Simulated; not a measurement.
```
CELL_PARAMETERS angstrom
     11.83443     0.00000     0.00000
     -5.91722    10.24892     0.00000
      0.00000     0.00000    29.92000
ATOMIC_POSITIONS crystal
  Se 0.20593 0.71841 0.29890
  Se 0.28159 0.48752 0.29890
  Se 0.51248 0.79407 0.29890
  Se 0.12822 0.94861 0.29894
  Se 0.35765 0.25572 0.29832
  Se 0.58849 0.56423 0.29831
  Se 0.82039 0.87178 0.29894
  Se 0.43577 0.02425 0.29831
  Se 0.66667 0.33333 0.29752
  Se 0.89807 0.64235 0.29832
  Se 0.74428 0.10193 0.29832
  Se 0.97575 0.41151 0.29831
  Se 0.05139 0.17961 0.29894
  Mo 0.25689 0.89763 0.35484
  Mo 0.33333 0.66667 0.35515
  Mo 0.56496 0.97440 0.35447
  Mo 0.17933 0.12788 0.35486
  Mo 0.40944 0.43504 0.35447
  Mo 0.64073 0.74311 0.35484
  Mo 0.87212 0.05144 0.35486
  Mo 0.48733 0.20471 0.35364
  Mo 0.71738 0.51267 0.35364
  Mo 0.94856 0.82067 0.35486
  Mo 0.79529 0.28262 0.35364
  Mo 0.02560 0.59056 0.35447
  Mo 0.10237 0.35927 0.35484
  Se 0.20470 0.71816 0.41097
  Se 0.28184 0.48654 0.41097
  Se 0.51346 0.79530 0.41097
  Se 0.12847 0.94843 0.41095
  Se 0.36008 0.25540 0.41011
  Se 0.58888 0.56212 0.41012
  Se 0.81997 0.87153 0.41095
  Se 0.43788 0.02676 0.41012
  Se 0.66667 0.33333 0.40903
  Se 0.89532 0.63992 0.41011
  Se 0.74460 0.10468 0.41011
  Se 0.97324 0.41112 0.41012
  Se 0.05157 0.18003 0.41095
  Se 0.33386 0.33583 0.52009
  Se 0.33333 0.66667 0.51954
  Se 0.33174 0.00009 0.52013
  Se 0.66667 0.33333 0.52179
  Se 0.66835 0.66826 0.52013
  Se 0.66417 0.99804 0.52009
  Se 0.99991 0.33165 0.52013
  Se 0.00196 0.66614 0.52009
  Se 0.00000 0.00000 0.51906
  In 0.22211 0.44549 0.56504
  In 0.22338 0.77789 0.56504
  In 0.22143 0.11244 0.56445
  In 0.55562 0.44639 0.56523
  In 0.55451 0.77662 0.56504
  In 0.55361 0.10923 0.56523
  In 0.89077 0.44438 0.56523
  In 0.89102 0.77857 0.56445
  In 0.88756 0.10898 0.56445
  In 0.22212 0.44500 0.65843
  In 0.22289 0.77788 0.65843
  In 0.22191 0.11186 0.65791
  In 0.55556 0.44536 0.65847
  In 0.55500 0.77711 0.65843
  In 0.55464 0.11020 0.65847
  In 0.88980 0.44444 0.65847
  In 0.88995 0.77809 0.65791
  In 0.88814 0.11005 0.65791
  Se 0.33314 0.33353 0.70312
  Se 0.33333 0.66667 0.70361
  Se 0.33227 0.00041 0.70310
  Se 0.66667 0.33333 0.70279
  Se 0.66814 0.66773 0.70310
  Se 0.66647 0.99961 0.70312
  Se 0.99959 0.33186 0.70310
  Se 0.00039 0.66686 0.70312
  Se 0.00000 0.00000 0.70289
```

Calculation: PBE+D3(BJ) (plane waves to 420 eV, PAW). Spin–orbit coupling is left out; the runs are not spin-polarised; PBE gaps are too small against experiment. Its k-point mesh 3×3×1, Fermi–Dirac width 0.01 eV. A dipole correction is on.

Question: Name the layers and their stacking, and give its binding, gap and band alignment.

Answer: InSe (3×3) on MoSe2 (√13×√13), twisted by 46.1° (MoSe2 trigonal-prismatic (1H); layers strained to one cell).
```
Property                                                                                                          Result
---------------------------------------------------------------------------------------------------  -------------------
step of the vacuum level across the stack (top less bottom)                                                     +0.07 eV
in-plane strain of InSe against the same sheet relaxed alone                                                      -2.1 %
interaction energy of the frozen layers                                                                     -21.4 meV/Å²
interaction energy without the D3 term at this geometry                                                      +4.3 meV/Å²
PBE gap over the mesh and listed points off it                                                                   1.35 eV
valence and conduction edges under the vacuum level of the lower face                                   5.28 and 3.93 eV
valence and conduction offsets, upper less lower, from the shift of the potential inside the sheets   -0.76 and -0.37 eV
pair of offsets from the separate layers' vacuum levels                                               -0.80 and -0.41 eV
alignment                                                                                            type II (staggered)
```
